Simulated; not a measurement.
Several settings converged on NbN (P-6m2, 2 atoms in the cell)

```
CELL_PARAMETERS angstrom
      2.96313     0.00000     0.00000
     -1.48157     2.56615     0.00000
      0.00000     0.00000     2.89097
ATOMIC_POSITIONS crystal
  Nb 0.66667 0.33333 0.50000
  N  0.33333 0.66667 0.00000
```

Base method: LDA (PW92), default PAW files made with PBE (plane waves).

Base settings: basis.ecutwfc = 420 eV; kpoints.mp_grid.grid = 13 13 11; hamiltonian.xc = lda; hamiltonian.pseudopotentials = {kind: paw} (the program's default PAW files); scf.occupations.method = gaussian; scf.occupations.width = 0.1 eV.

Core times come from one kind of shared machine, to one figure; runs under 30 s give none.

**Zone-centre phonons against the cutoff**

In this ladder: phonons.method = dfpt.

The mesh stays at the base's, so the ladder's end is converged at best in this setting alone.

Frequencies are those of the unrelaxed cell, without the LO-TO term of polar crystals.

Only quantities that move along the ladder and can be compared are tabulated.

| basis.ecutwfc | highest zone-centre frequency (cm⁻¹) | core time / last (rough) |
|---|---|---|
| 210 eV | 445.3 | – |
| 250 eV | 434.7 | – |
| 295 eV | 488.5 | – |
| 355 eV | 498.4 | – |
| 420 eV | 495.1 | 0.5 |
| 505 eV | 495.0 | 0.7 |
| 630 eV | 495.0 | 1 |

Coarsest basis.ecutwfc that holds the highest zone-centre frequency within 2 cm⁻¹ of the last step, with all finer ones: 420 eV; the step before is off by 3.4 cm⁻¹.

**The force threshold of a relaxation**

On NbN (P3m1, 2 atoms in the cell): one atom moved by 0.15 angstrom.

In this ladder: relax = atoms.

The mesh stays at the base's, so the ladder's end is converged at best in this setting alone.

Only quantities that move along the ladder and can be compared are tabulated.

| relax.f_tol | largest force left (eV/Å) | relaxation steps |
|---|---|---|
| 0.2 eV/Å | 0.0097 | 3 |
| 0.1 eV/Å | 0.0097 | 4 |
| 0.05 eV/Å | 0.0097 | 4 |
| 0.03 eV/Å | 0.0097 | 4 |
| 0.02 eV/Å | 0.0097 | 4 |
| 0.01 eV/Å | 0.0096 | 4 |
| 0.005 eV/Å | 0.0001 | 5 |
| 0.002 eV/Å | 0.0001 | 5 |
| 0.001 eV/Å | 0.0001 | 5 |

Coarsest relax.f_tol that holds the largest force left within 0.005 eV/Å of the last step, with all finer ones: 0.005 eV/Å; the step before is off by 0.0095 eV/Å.

**The q mesh of the phonons**

In this ladder: kpoints.mp_grid.grid = 12 12 12; phonons.method = dfpt.

Only quantities that move along the ladder and can be compared are tabulated.

Thermal sums run over frequencies interpolated from this q mesh.

| phonons.qmesh | zero-point energy (meV/atom) | vibrational free energy at 300 K (meV/atom) | core time / last (rough) |
|---|---|---|---|
| 1 1 1 | 58.17 | 28.80 | 0.05 |
| 2 2 2 | 70.74 | 52.54 | 0.2 |
| 3 3 3 | 70.78 | 52.51 | 0.5 |
| 4 4 4 | 70.78 | 52.46 | 1 |

Coarsest phonons.qmesh that holds the vibrational free energy at 300 K within 0.5 meV/atom of the last step, with all finer ones: 2 2 2, at about 0.2 of the last step's time; the step before is off by 24 meV/atom.

Coarsest phonons.qmesh that holds the zero-point energy within 1 meV/atom of the last step, with all finer ones: 2 2 2, at about 0.2 of the last step's time; the step before is off by 13 meV/atom.

On the base run: the starting cell comes from a database of computed structures (which also holds hypothetical and non-ambient phases and stackings), without a prior relaxation at this level. Its lattice was rescaled by up to half a per cent. Spin polarisation is off. In the base run, with a pressure of about -15 GPa the cell is away from its equilibrium volume at this level.

Keys are those of the program.
